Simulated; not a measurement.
# CrAs: pressure series

Base system: CrAs in the NiAs type structure (space group P6_3/mmc, No. 194; ferromagnetic; a cell from a computed database, its experimental status unchecked).

```
CrAs
1.0
    3.57812     0.00000     0.00000
   -1.78906     3.09874     0.00000
    0.00000     0.00000     5.51512
Cr As
2 2
Cartesian
  0.00000   0.00000   0.00000
  0.00000   0.00000   2.75756
  0.00000   2.06583   1.37878
  1.78906   1.03291   4.13634
```

Cell and atoms are relaxed at each pressure.

Level of theory: plane-wave PAW DFT at the PBEsol level (unnamed code 420 eV), scalar-relativistic without spin-orbit coupling.

| pressure (GPa) | volume per atom (Å³/atom) |
|---|---|
| -2 | 15.561 |
| -1 | 15.421 |
| 0 | 15.287 |
| 0.7 | ? |
| 1.5 | 15.094 |
| 3 | 14.914 |
| 5 | 14.688 |
| 7.5 | 14.405 |
| 10 | 14.124 |

### Question
Fit the third-order Birch–Murnaghan form P(V) = (3B₀/2)[(V₀/V)^(7/3) − (V₀/V)^(5/3)]·[1 + (3/4)(B₀′ − 4)((V₀/V)^(2/3) − 1)] (squares taken in P) to the rows shown and predict the withheld row.

### Answer
Least squares on the printed values gives V₀ = 15.291 Å³/atom, B₀ = 119 GPa, B₀′ = 1.7; this predicts 15.202 Å³/atom, and the run gives 15.195 Å³/atom, 0.007 lower.

The magnetic state is the one reached from the starting moments; the real material's order can differ, and small cells can't hold many antiferromagnetic ones. Load acts through the strain it causes; cell and atoms are relaxed under it. Stability against distortions was not tested. No other phases were tried under pressure.
